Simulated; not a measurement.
This concerns the energy of one form of HfGeO3 over another. The value is E(A) − E(B), in meV per atom.

A: HfGeO3 (Pnma), 20 atoms in the cell, strained in plane: a, b and their angle held; this is a structure built by hand that this text hasn't matched to a measured one, k-point mesh 6×6×4 on the run's own vectors.
```
CELL_PARAMETERS angstrom
      5.72756     0.00000    -0.00059
      0.00000     5.72756    -0.00013
     -0.00084    -0.00019     8.14516
ATOMIC_POSITIONS crystal
  Ge 0.39372 0.54589 0.75273
  Ge 0.60976 0.45621 0.25270
  Ge 0.10976 0.04591 0.25269
  Ge 0.89374 0.95619 0.75274
  Hf 0.50175 0.00103 0.50271
  Hf 0.00174 0.50104 0.50272
  Hf 0.00174 0.50106 0.00272
  Hf 0.50174 0.00106 0.00271
  O  0.55769 0.05994 0.75272
  O  0.44583 0.94215 0.25271
  O  0.94584 0.55995 0.25272
  O  0.05764 0.44214 0.75272
  O  0.78624 0.78277 0.94850
  O  0.21726 0.21935 0.05695
  O  0.71725 0.28277 0.05695
  O  0.28623 0.71935 0.94847
  O  0.28624 0.71933 0.55697
  O  0.71724 0.28276 0.44846
  O  0.21725 0.21933 0.44848
  O  0.78624 0.78274 0.55696
```

B: HfGeO3 (P4mm), 5 atoms in the cell, strained in plane: a, b and their angle held; this is a structure built by hand that this text hasn't matched to a measured one, k-point mesh 8×8×8 on the run's own vectors.
```
HfGeO3
1.0
    4.05000     0.00000     0.00000
    0.00000     4.05000     0.00000
    0.00000     0.00000     4.21053
Ge Hf O
1 1 3
Direct
  0.00000   0.00000   0.14596
  0.50000   0.50000   0.51110
  0.50000   0.50000   0.96632
  0.50000   0.00000   0.40684
  0.00000   0.50000   0.40684
```

Computed with an electronic-structure code (plane waves, PAW), the program's default PAW set, cutoff 420 eV, 500 eV for r2SCAN. The structures are at rest with r2SCAN, within the held lattices; other levels are single points on them. HSE06 runs on coarser k-point meshes, mended by the r2SCAN difference between the two meshes. Neutral cells; Fermi-Dirac smearing of at most 0.05 eV in the solids, energies taken to zero width. The lattices are those relaxed with r2SCAN or held as stated, so at other levels the solids can be strained, which adds to the spread. Larger cells are relaxed on a coarser mesh till forces fall under 0.03 eV/Å, which some starts already meet. A dispersion term (D3(BJ), or D4 for r2SCAN) was computed beside these levels and is taken off wherever the name lacks it. The PAW files were made for PBE and serve at the other functionals too. Space groups of crystals are read within 0.01 Å. Nuclei at rest; no vibrational terms. The structures are the rest points that the relaxations reached, not proven lowest. Spin-orbit coupling is left out. No phonons were computed, so the higher form may be unstable once its symmetry is let go.

**Question.** What is the computed value (r2SCAN)?

**Answer.** -169 meV/atom for A less B, so HfGeO3 (Pnma) (A) lies lower.

**Question.** List the value at the remaining levels and say how far they part.

**Answer.** 
```json
[
 {"Level": "HSE06", "value (meV/atom)": "-170", "less r2SCAN": "-1"}
]
```

The levels shown span only 1 meV/atom, too little to tell them apart.

The program is a first-principles code.
